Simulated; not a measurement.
The structure below was relaxed with r2SCAN (PAW, no spin-orbit coupling).

```yaml
crystal:
  lattice:
    - [0.00000, 2.96417, 2.96417]
    - [2.96417, 0.00000, 2.96417]
    - [2.96417, 2.96417, 0.00000]
  atoms:
    - { symbol: S, position: [0.75000, 0.75000, 0.75000] }
    - { symbol: Hg, position: [0.00000, 0.00000, 0.00000] }
```

### Question
Find the space group and the Wyckoff positions.

### Answer
Space group F-43m (No. 216); a = b = c = 5.9283 Å, α = β = γ = 90.00°

```csv
atom,site,symmetry,x,y,z
S,4c,-43m,0.2500,0.2500,0.2500
Hg,4a,-43m,0.0000,0.0000,0.0000
```

### Question
Describe the coordination.

### Answer
The crystal has 8 atoms in its conventional cell. Lattice parameters: a = b = c = 5.9283 Å, α = β = γ = 90.00°. S sees 4 Hg at 2.567 Å (tetrahedral). Hg has 4 S at 2.567 Å (tetrahedral). (Neighbours: up to the widest gap in distance over summed covalent radii, below 1.35, at either atom; cation-cation and far metal-metal contacts left out.)

With Hg present, leaving out spin-orbit coupling can change the band edges. Stability against distortions was not tested. All final runs are without spin polarisation. The cell was made from CdS by this change: Cd → Hg.
